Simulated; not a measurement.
A structure of HfO2 (polar orthorhombic (Pca2_1) start, 24-atom cell) (held in this type by symmetry, stable or not) off equilibrium:

```xyz
24
Lattice="0.0000 5.0048 5.0327 0.0000 -5.0048 5.0327 5.2195 -5.0048 0.0000" Properties=species:S:1:pos:R:3 pbc="T T T"
Hf     0.1723    -3.6661     6.2478
Hf     0.1723     1.3387     6.2478
Hf     5.0472    -6.3434     3.7314
Hf     5.0472    -1.3387     3.7314
Hf     2.4374     1.3387     3.7314
Hf     2.4374    -3.6661     3.7314
Hf     2.7820    -1.3387     6.2478
Hf     2.7820    -6.3434     6.2478
O      1.9201    -4.6477     6.9414
O      1.9201     0.3571     6.9414
O      3.2994    -5.3618     4.4251
O      3.2994    -0.3571     4.4251
O      0.6896     0.3571     4.4251
O      0.6896    -4.6477     4.4251
O      4.5298    -5.3618     1.9087
O      4.5298    -5.3618     6.9414
O      3.8308    -2.7020     7.5102
O      3.8308    -2.7020     2.4775
O      1.3886     2.7020     4.9939
O      1.3886    -2.3028     4.9939
O      3.9984    -7.7067     4.9939
O      3.9984    -2.7020     4.9939
O      1.2211    -2.3028     7.5102
O      1.2211    -2.3028     2.4775
```

Method: PBE (plane waves to 420 eV, PAW). No spin–orbit coupling. Its k-point mesh 4×4×4, Fermi–Dirac width 0.01 eV.

### Question
What forces act on the atoms (eV/Å, in the order given), and what is the pressure?

### Answer
```json
[
 {"atom": "Hf1", "Fx": "-0.053", "Fy": "0.027", "Fz": "0.089"},
 {"atom": "Hf2", "Fx": "-0.053", "Fy": "0.027", "Fz": "0.089"},
 {"atom": "Hf3", "Fx": "0.053", "Fy": "-0.027", "Fz": "0.089"},
 {"atom": "Hf4", "Fx": "0.053", "Fy": "-0.027", "Fz": "0.089"},
 {"atom": "Hf5", "Fx": "0.053", "Fy": "0.027", "Fz": "0.089"},
 {"atom": "Hf6", "Fx": "0.053", "Fy": "0.027", "Fz": "0.089"},
 {"atom": "Hf7", "Fx": "-0.053", "Fy": "-0.027", "Fz": "0.089"},
 {"atom": "Hf8", "Fx": "-0.053", "Fy": "-0.027", "Fz": "0.089"},
 {"atom": "O9", "Fx": "0.030", "Fy": "0.034", "Fz": "-0.011"},
 {"atom": "O10", "Fx": "0.030", "Fy": "0.034", "Fz": "-0.011"},
 {"atom": "O11", "Fx": "-0.030", "Fy": "-0.034", "Fz": "-0.011"},
 {"atom": "O12", "Fx": "-0.030", "Fy": "-0.034", "Fz": "-0.011"},
 {"atom": "O13", "Fx": "-0.030", "Fy": "0.034", "Fz": "-0.011"},
 {"atom": "O14", "Fx": "-0.030", "Fy": "0.034", "Fz": "-0.011"},
 {"atom": "O15", "Fx": "0.030", "Fy": "-0.034", "Fz": "-0.011"},
 {"atom": "O16", "Fx": "0.030", "Fy": "-0.034", "Fz": "-0.011"},
 {"atom": "O17", "Fx": "0.034", "Fy": "-0.079", "Fz": "-0.078"},
 {"atom": "O18", "Fx": "0.034", "Fy": "-0.079", "Fz": "-0.078"},
 {"atom": "O19", "Fx": "-0.034", "Fy": "0.079", "Fz": "-0.078"},
 {"atom": "O20", "Fx": "-0.034", "Fy": "0.079", "Fz": "-0.078"},
 {"atom": "O21", "Fx": "-0.034", "Fy": "-0.079", "Fz": "-0.078"},
 {"atom": "O22", "Fx": "-0.034", "Fy": "-0.079", "Fz": "-0.078"},
 {"atom": "O23", "Fx": "0.034", "Fy": "0.079", "Fz": "-0.078"},
 {"atom": "O24", "Fx": "0.034", "Fy": "0.079", "Fz": "-0.078"}
]
```

Pressure: 9.76 GPa.
